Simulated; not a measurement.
# A self-consistent single point of KCl (I4mm, 2 atoms in the cell) with the unnamed code

Computed with PBE (plane waves, PAW; the unnamed code).

Input as run:

Unnamed-code input:
```yaml
# KCl
crystal:
  lattice:
    - [0.00000000, 3.13556500, 3.13556500]
    - [3.13556500, 0.00000000, 3.13556500]
    - [3.13556500, 3.13556500, 0.00000000]
  atoms:
    - { symbol: K, position: [0.00797300, 0.00797300, -0.00797300] }
    - { symbol: Cl, position: [0.50000000, 0.50000000, 0.50000000] }
basis:
  ecutwfc: 420.0
kpoints:
  mp_grid:
    grid: [7, 7, 7]
hamiltonian:
  xc: pbe
  pseudopotentials:
    kind: paw
scf:
  occupations:
    method: fermi_dirac
    width: 0.02
output:
  forces: true
  eigenvalues: true
  stress: true
```

The program printed (abridged):

```
WARN dft: RAYON_NUM_THREADS=1 ignored (pool sized by the plan → 1); use --threads N
Pseudopotentials: kind: paw
Pseudopotential: K, paw, valence charge 9
Pseudopotential: Cl, paw, valence charge 7
Crystal: 2 atoms, lattice volume = 61.656 Å³
Basis set: ecut = 420 eV, 1243 PW (Γ), exchange–correlation on 60×60×60 points (8 copies of the dense FFT grid, shifted against one another)
Bands: 12, of which v1, the nominal top of the filled ones, is band 8 counted from 1 (7 counted from 0)
Symmetry: 8 space group operations
Space group: I4mm (ITA 107), of the structure as read, at distance tolerance 4.0e-5 Å
k-points: 40 of 343 (time reversal used)
Initial density: superposition of atomic densities (neutral atoms: chi_scale 0, normalization atom), corrected by the library's trained network
Initial wavefunctions: pseudopotential atomic-orbital guess
Eigensolver: davidson
Functional: x = pbe(κ = 0.804, μ = 0.2195149727645171), c = pbe(β = 0.06672455060314922)
SCF iter   1: F=—  HF=-2621.215081 eV  |F-HF|=—  |Δ(HF+E_count)|=         —  Δρ=1.98e-4  dr2=1.26e-5  ethr=1.77e-3  ⟨swp⟩=6.6  Hψ=3165  notcnv=0
all-band conjugate gradients solve this SCF's bands
preconditioner: auto → none
SCF iter   2: F=—  HF=-2621.214870 eV  |F-HF|=—  |Δ(HF+E_count)|=   2.11e-4  Δρ=2.18e-4  dr2=4.31e-5  ethr=7.87e-8  ⟨swp⟩=3.4  Hψ=1442  notcnv=0
SCF iter   3: F=—  HF=-2621.214859 eV  |F-HF|=—  |Δ(HF+E_count)|=   1.09e-5  Δρ=8.68e-5  dr2=5.34e-6  ethr=7.87e-8  ⟨swp⟩=2.0  Hψ=760  notcnv=0
SCF iter   4: F=—  HF=-2621.214860 eV  |F-HF|=—  |Δ(HF+E_count)|=   1.43e-6  Δρ=3.25e-5  dr2=7.99e-7  ethr=3.34e-8  ⟨swp⟩=2.0  Hψ=760  notcnv=0
SCF iter   5: F=—  HF=-2621.214860 eV  |F-HF|=—  |Δ(HF+E_count)|=   1.38e-7  Δρ=1.49e-5  dr2=1.70e-7  ethr=4.99e-9  ⟨swp⟩=2.0  Hψ=588  notcnv=0
SCF iter   6: F=-2621.214860 eV  HF=-2621.214860 eV  |F-HF|=2.40e-8  |Δ(HF+E_count)|=   4.55e-8  Δρ=6.31e-6  dr2=3.00e-8  ethr=6.25e-10  ⟨swp⟩=4.0  Hψ=1400  notcnv=0
SCF 1 converged in 6 iterations: F = -2621.214860 eV  dr2 = 3.00e-8
SCF converged after 6 iterations
Free energy (F): -2621.214860 eV
Harris-Foulkes:  -2621.214860 eV  (|F-HF|=2.40e-8)
Internal energy: -2621.214860 eV  (E = F + TS)
E sigma→0 (E₀):  -2621.214860 eV
Fermi energy:    3.550293 eV
--- Per-component energies (eV) ---
  E_band       = -130.287437
  E_kinetic    = 416.435059
  E_local      = -830.914660  (includes V_loc(G=0)·N_el)
  E_nonlocal   = 41.073648
  E_hartree    = 278.558118
  E_xc         = -243.313761
  E_vxc        = -288.213201  (∫ρ·V_xc dr)
  E_paw        = -1441.191825  (= ΣΔE_a)
  E_vpaw       = -25.782833  (= ΣTr[D̂ρ^β])
  E_aug_tail   = 0.000086  (compensation charges beyond the density's cutoff)
  E_ewald      = -841.861526
  E_smearing   = -0.000000  (= −TS)
  E_closure    = -0.000000  (closes the sum)
  Σ components = -2621.214860   (vs F -2621.214860, Δ=0.00e0)
--- Forces (eV/Å), atoms counted from 1 ---
  atom   1  K     -0.00000000     0.00000000    -0.07000639
  atom   2  Cl    -0.00000000     0.00000000     0.07001230
  max |Σ_I F_I| component: 5.91e-6 eV/Å
--- Stress (GPa, compression-positive) ---
        0.961328       0.000000       0.000000
        0.000000       0.961328       0.000000
        0.000000       0.000000       1.029795
  P = ⅓ Tr σ = 0.9842 GPa (9.842 kbar)
  The stress holds the Pulay correction. Without it, at fixed plane waves, as pw.x and ABINIT print it: P = 0.9828 GPa
--- Band table (eV; the first three rows and the last of 40) ---
  k-point 0: bands = ["-26.2424", "-11.2066", "-9.7037", "-9.7037", "-9.7035", "0.9222", "0.9222", "0.9224", "6.1485", "9.2940", "9.2949", "9.2949"]
  k-point 1: bands = ["-26.2403", "-11.2464", "-9.7061", "-9.7055", "-9.6527", "0.6775", "0.8559", "0.8562", "6.6326", "9.1543", "9.5481", "9.5483"]
  k-point 2: bands = ["-26.2355", "-11.3283", "-9.7101", "-9.7096", "-9.5474", "0.2133", "0.7134", "0.7137", "7.6859", "9.1204", "10.2567", "10.2571"]
  k-point 39: bands = ["-26.2279", "-11.1463", "-9.8417", "-9.7553", "-9.7166", "0.2935", "0.5674", "0.6709", "7.7153", "9.6522", "10.5524", "11.3570"]
```

The run converged in 6 iterations.

The starting cell has typed, rounded lattice constants, without a prior relaxation at this level. Its lattice was rescaled by up to half a per cent. One atom was moved a little off its site on purpose. The unnamed code's pressure includes its estimate of the finite-basis (Pulay) stress.
